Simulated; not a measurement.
Consider SnTe in the rock salt structure (space group Fm-3m, No. 225; a = 6.289 Å). Axes: x, y, z lie along the cube axes.

The values are results of PBEsol, no SOC, not measurements.

Base values:

| Quantity | Value |
|---|---|
| Pressure | 0.0 GPa |

Modification: tensile biaxial strain of 3.00 % in the plane normal to [001], as in epitaxy on a mismatched substrate; the out-of-plane cell vector relaxes, while symmetry holds the atoms on their centrosymmetric sites, so the polar (ferroelectric) shift that SnTe is prone to is left out.

**Question.** What happens to the energy relative to the base and pressure?

**Answer.** The energy increases by 22 meV/atom; the pressure (mean of the normal stresses, compression positive) goes from zero to -2.3 GPa.

No phonon test of stability was made. All final runs are without spin polarisation. Gaps under 0.05 eV, about the width of the smearing, are given as zero.
